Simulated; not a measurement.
# A computed series for TaC: response to strain

Base system: TaC in the rock salt structure (space group Fm-3m, No. 225; a = 4.462 Å).

Strains are applied to the cell and any free atomic positions relax.

Method: r2SCAN (PAW; 500 eV plane waves; no spin-orbit coupling).

Notes on the quantities. energy relative to the base: free energy F.

```csv
isotropic strain (%),energy relative to the base (meV/atom)
-1.01,11.1
-0.18,0.3
0,0.0
0.6,?
2.92,82.3
4.74,205.1
```

**Question.** Fit ΔE = Aε² + Bε³ (ε in %) to the rows shown and predict the withheld row.

**Answer.** Least squares on the printed values gives A = 10.5 and B = -0.29 meV/atom (largest residual 0.1 meV/atom); this predicts 3.7 meV/atom, and the run gives 3.7 meV/atom, in agreement.

Whether these cells are dynamically stable was not tested. The final runs are not spin-polarised. An odd electron count without spin: TaC.
